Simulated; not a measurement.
Consider MoSi2 (space group I4/mmm, No. 139; relaxed with 0.1 eV smearing).

```xyz
3
Lattice="-1.6084 1.6084 3.9373 1.6084 -1.6084 3.9373 1.6084 1.6084 -3.9373" Properties=species:S:1:pos:R:3 pbc="T T T"
Si     0.0000     0.0000     5.2360
Si     0.0000     0.0000     2.6386
Mo     0.0000     0.0000     0.0000
```

Cartesian axes are those of the cell as printed.

The values are results of plane-wave PAW DFT at the PBE level (unnamed code 420 eV), without spin-orbit coupling, not measurements.

Strains are applied to the cell and any free atomic positions relax.

One change was made to it. Results:

```csv
quantity,base,after
energy relative to the base (free energy F),0 meV/atom,+4.3 meV/atom
band gap,zero,zero
```

Question: Name the change that was made.
A) tensor shear ε_xz = +1.14 %
B) tensor shear ε_xz = +1.71 %
C) tensor shear ε_xz = +0.57 %
D) tensor shear ε_xz = +0.86 %
E) tensor shear ε_xz = +0.29 %

Answer: A, tensor shear ε_xz = +1.14 %. For comparison, the energy relative to the base in the other runs: tensor shear ε_xz = +0.29 % gives +0.3 meV/atom; tensor shear ε_xz = +1.71 % gives +9.6 meV/atom; tensor shear ε_xz = +0.86 % gives +2.4 meV/atom; tensor shear ε_xz = +0.57 % gives +1.1 meV/atom.

No phonon test of stability was made. The final runs are not spin-polarised.
